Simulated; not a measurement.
Amorphous cells of 8 compositions: the gap between the highest filled and lowest empty level at the zone centre, by PBE and by a single point of HSE06 on the same geometry (PBE, scalar-relativistic without spin-orbit coupling (plane waves to 420 eV, PAW); exact exchange cut at the cells' faces). The networks come from melt-quench runs on the CHGNet potential at compositions and starting densities chosen by hand, with anions pushed apart in the CHGNet dynamics, and DFT then relaxed them. The cells are small and were quenched far faster than real films, so single cells scatter. Defect or tail levels can set these gaps. The rows are the first to finish with both values and no moments.

| cell | PBE gap x (eV) | HSE06 gap y (eV) |
|---|---|---|
| A (In15Ga9Sn9O54, 6.19 g/cm3) | 0.64 | 2.11 |
| B (In16Ga8O36, 5.96 g/cm3) | 0.72 | 2.19 |
| C (Ga24O36, 4.97 g/cm3) | 1.70 | withheld |
| D (Hf20Al20O70, 6.60 g/cm3) | 3.73 | 5.33 |
| E (Al36O54, 3.30 g/cm3) | 3.92 | 5.68 |
| F (Hf16O32, 8.36 g/cm3) | 3.92 | 5.43 |
| G (Hf10Si10O40, 5.35 g/cm3) | 4.38 | 6.00 |
| H (Hf6Si14O40, 4.35 g/cm3) | 4.58 | 6.23 |

**Question.** Fit a straight line through the 7 full rows and predict the withheld value for C (Ga24O36, 4.97 g/cm3).

**Answer.** Means: x = 3.127, y = 4.710. Slope = Σ(Δx Δy) / Σ(Δx²) = 18.07 / 17.28 = 1.05; the r.m.s. residual is 0.068. Prediction: 4.710 + 1.05 × (1.70 − 3.127) = 3.22. The run gave 3.42, 0.20 above the line.
